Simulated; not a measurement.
```
Pt
1.0
    2.80865     0.00000     0.00000
   -1.40432     2.43236     0.00000
    0.00000     0.00000    23.00487
Pt
10
Direct
  0.00000   0.00000   0.00054
  0.33333   0.66667   0.10121
  0.66667   0.33333   0.20066
  0.00000   0.00000   0.30029
  0.33333   0.66667   0.40000
  0.66667   0.33333   0.49971
  0.00000   0.00000   0.59934
  0.33333   0.66667   0.69879
  0.66667   0.33333   0.79946
  0.33333   0.66667   0.90000
```

Calculation: PBE (plane waves to 420 eV, PAW). No spin–orbit coupling. Its k-point mesh 27×27×5, Fermi–Dirac width 0.1 eV.

**Question.** This stack holds a planar fault. Which, and at what energy?

**Answer.** 1 × extrinsic fault in 3C of Pt, layers hccccccchc; about 295 mJ/m² each.
